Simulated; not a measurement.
Consider CaO in the rock salt structure (space group Fm-3m, No. 225; a = 4.8307 Å). Axes: x, y, z lie along the cube axes.

Method: PBE (plane waves to 420 eV, PAW, no spin-orbit coupling).

Free-standing slabs (2 atom(s) a layer) normal to the z axis with 15 Å of vacuum; in-plane cell held at bulk.

One change was made to it. Results:

| quantity | base | after |
|---|---|---|
| shortest interatomic distance | 4.564 bohr | 4.459 bohr |
| gap character | – | direct at Γ |
| band gap | 3.66 eV | 2.97 eV |

Q: Name the change that was made.
A) 4 layers
B) 1 layer
C) 7 layers
D) 2 layers

A: C, 7 layers. For comparison, the band gap in the other runs: 4 layers gives 2.89 eV; 2 layers gives 2.60 eV; 1 layer gives 2.15 eV.

Stability against distortions was not tested. Labels are those of the standard path for the cell's own space group.

The program is an electronic-structure code.
